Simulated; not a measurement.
```yaml
crystal:
  lattice:
    - [-0.00673, 6.52675, 6.52634]
    - [6.52675, -0.00673, 6.52634]
    - [6.52001, 6.52001, 0.00000]
  atoms:
    - { symbol: In, position: [0.99177, 0.99177, 0.00823] }
    - { symbol: In, position: [0.99995, 0.99995, 0.50005] }
    - { symbol: In, position: [0.00404, 0.50404, 0.00594] }
    - { symbol: In, position: [0.00404, 0.50404, 0.48598] }
    - { symbol: In, position: [0.50404, 0.00404, 0.00594] }
    - { symbol: In, position: [0.50404, 0.00404, 0.48598] }
    - { symbol: In, position: [0.49177, 0.49177, 0.00823] }
    - { symbol: In, position: [0.49995, 0.49995, 0.50005] }
    - { symbol: Sb, position: [0.12542, 0.12542, 0.12416] }
    - { symbol: Sb, position: [0.12542, 0.12542, 0.62500] }
    - { symbol: As, position: [0.12536, 0.62536, 0.12464] }
    - { symbol: Sb, position: [0.12400, 0.62400, 0.62600] }
    - { symbol: As, position: [0.62536, 0.12536, 0.12464] }
    - { symbol: Sb, position: [0.62400, 0.12400, 0.62600] }
    - { symbol: Sb, position: [0.62542, 0.62542, 0.12416] }
    - { symbol: Sb, position: [0.62542, 0.62542, 0.62500] }
```

The mixing enthalpy is taken against the end members in the zinc blende type, relaxed in the same cell and mesh.

Calculation: PBE (plane waves to 420 eV, PAW). Scalar-relativistic, without spin–orbit coupling; with elements this heavy it can move edges by tenths of an eV. Its k-point mesh 4×4×4, Fermi–Dirac width 0.01 eV.

Q: Give the composition and order of this alloy cell, and its volume, bond lengths, mixing enthalpy and gap.

A: A 16-atom cell of In(As,Sb) started in the zinc blende structure, site fractions As 0.250, Sb 0.750, short-range order -0.11 in the first shell of the mixed sites (0 is random, a negative value favours unlike neighbours), space group Amm2 at the end, an ordered arrangement that its symmetry holds.
- volume per atom: 34.75 Å³
- In–Sb bonds: 2.855 Å on average, from 2.831 to 2.888 (24)
- As–In bonds: 2.743 Å on average, from 2.721 to 2.765 (8)
- mixing enthalpy per site of the mixed sublattice: 34 meV
- departure of the mean lattice parameter from Vegard's line: under 0.15 %, inside the noise of the relaxations
- PBE gap over the mesh and listed points off it: closed or nearly so
